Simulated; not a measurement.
A bare Mo wire along [110], 15 atoms a period, stretched and compressed along its axis from its relaxed period of 4.176 Å, atoms relaxed at each length.

Method: PBE (plane waves to 420 eV, PAW). Mesh 1×1×14. No spin polarisation, so a magnetic state wasn't tested. One-dimensional cell, images about 11 Å apart. An idealised model, cut from the bulk lattice. It keeps the symmetry and period of its start, so it need not be a minimum against all distortions. Values not marked SOC lack spin–orbit coupling. Buckling under compression is shut out by symmetry and the short period. Energies are free energies at a Fermi–Dirac width of 0.05 eV, from the unstrained cell.

```tsv
strain (%)	energy (meV a period)	axial force (nN)
-3.0	+68	-1.84
-1.5	+15	-0.85
0.0	0	0.00
+1.5	+20	+1.03
+3.0	+83	+2.21
+6.0	+364	+5.08
```

The slope of the force at zero strain is 63 nN.
